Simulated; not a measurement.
## PbS (Cmcm, No. 63, 4 atoms in the cell; start mp-1018115; high-pressure phase)

Calculation: PBE-D3(BJ) (plane waves, PAW).

Cell: relaxed at this level.

```json
{
 "interlayer_binding_energy": "32.7 meV/Å²",
 "layer_repeat_distance": "5.814 Å"
}
```

Note: a distance lies near a switch of the dispersion term, which can move the cell; the relaxation could not lower the start's symmetry, so the cell can be a saddle point above a distorted one.

Spin–orbit coupling is not included; it can shift volumes and moduli of such heavy elements.

Computed values are for the static lattice.

The result took around 5 core-minutes (rough).

A start named mp-… is a Materials Project structure, which need not be a measured phase.

The program is a code for electronic structure.
